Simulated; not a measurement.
Consider BAs in the zinc blende structure (space group F-43m, No. 216).

```
CELL_PARAMETERS angstrom
      0.00000     2.38395     2.38395
      2.38395     0.00000     2.38395
      2.38395     2.38395     0.00000
ATOMIC_POSITIONS crystal
  B  0.00000 0.00000 0.00000
  As 0.25000 0.25000 0.25000
```

Cartesian axes are those of the cell as printed.

The values are results of PBEsol, PAW, 420 eV (without spin-orbit coupling), not measurements.

Before the change:

The smallest direct gap comes out as 3.25 eV and the valence-band top at Γ is 0.00, 0.00, 0.00 eV.

Modification: a pure shear with ε_xy = ε_yx = 0.0114, atoms relaxed at fixed cell.

### Question
How does this affect the smallest direct gap?

### Answer
The smallest direct gap decreases by 0.27 eV (3.25 eV → 2.98 eV).

### Question
What does the calculation give for the valence-band top at Γ after the change?

### Answer
The valence-band top at Γ (three highest levels, from the VBM) changes from 0.00, 0.00, 0.00 eV to 0.00, -0.11, -0.19 eV.

The cells carry an imposed strain or load. No phonon test of stability was made.
